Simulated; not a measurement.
Consider ZnSnP2 in the chalcopyrite structure (space group I-42d, No. 122; a = 5.702 Å, c = 11.436 Å). Axes: x, y, z lie along a, b, c of the conventional cell.

All numbers come from PBE (plane waves to 420 eV, PAW, spin-orbit coupling left out), earlier PAW set.

One thing is altered: tensor shear ε_xz = +0.71 % (engineering shear γ = 0.0142), atoms relaxed at fixed cell.

Task: Predict the stress tensor and what it implies for the stiffness.

Result: Stress of the strained cell less that of the base (GPa, compression positive):
```
   0.01    0.00   -0.72
   0.00    0.00    0.00
  -0.72    0.00    0.01
```

Then −Δσ/γ with γ = 2ε = 0.0142 gives relaxed-ion elastic constants: C55 ≈ 51 GPa.

Stability against distortions was not tested.

The program is a first-principles code.
